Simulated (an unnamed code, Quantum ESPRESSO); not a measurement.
A Quantum ESPRESSO input for a self-consistent single point of Zr3S2 (R32, 5 atoms in the cell) (DFT, PBEsol, plane waves, SSSP 1.1.2 efficiency (PBE) pseudopotentials):

```fortran
&control
    calculation = 'scf'
    prefix = 'scf'
    outdir = './out'
    pseudo_dir = './'
    tprnfor = .true.
    tstress = .true.
/
&system
    ibrav = 0
    nat = 5
    ntyp = 2
    ecutwfc = 40
    ecutrho = 320
    occupations = 'smearing'
    smearing = 'fermi-dirac'
    degauss = 0.0073499
    input_dft = 'pbesol'
/
&electrons
    conv_thr = 1.0d-10
/
ATOMIC_SPECIES
Zr    91.2240  Zr_pbe_v1.uspp.F.UPF
S     32.0600  s_pbe_v1.4.uspp.F.UPF
ATOMIC_POSITIONS crystal
Zr    0.16128000    0.83872000    0.50000000
Zr    0.50000000    0.16128000    0.83872000
Zr    0.83872000    0.50000000    0.16128000
S     0.33497000    0.33497000    0.33497000
S     0.66503000    0.66503000    0.66503000
K_POINTS automatic
7 7 7  0 0 0
CELL_PARAMETERS angstrom
   2.90254007     1.67578229     3.48777300
  -2.90254007     1.67578229     3.48777300
   0.00000000    -3.35156458     3.48777300
```

Q: Write the same calculation as an input for the unnamed code.

A: This is the input that was run; spellings and numerical settings could be chosen otherwise.

Unnamed-code input:
```yaml
# Zr3S2
crystal:
  lattice:
    - [2.902540, 1.675782, 3.487773]
    - [-2.902540, 1.675782, 3.487773]
    - [0.000000, -3.351565, 3.487773]
  atoms:
    - { symbol: Zr, position_ang: [-1.966297, -0.000000, 5.231659] }
    - { symbol: Zr, position_ang: [0.983148, -1.702863, 5.231660] }
    - { symbol: Zr, position_ang: [0.983148, 1.702862, 5.231659] }
    - { symbol: S, position_ang: [-0.000000, -0.000000, 3.504898] }
    - { symbol: S, position_ang: [-0.000000, -0.000001, 6.958421] }
kpoints:
  mp_grid:
    grid: [7, 7, 7]
hamiltonian:
  xc: pbesol
  pseudopotentials:
    paw: { folder: ./paw }
    kind: paw
scf:
  occupations:
    method: fermi_dirac
    width: 0.1
output:
  forces: true
  eigenvalues: true
  stress: true
```

Basis settings and potentials, where a program has them, do not carry over. This input uses DFT, PBEsol, plane waves, PAW files made with PBE.

The starting cell comes from a database of computed structures (which also holds hypothetical and non-ambient phases and stackings), without a prior relaxation at this level.
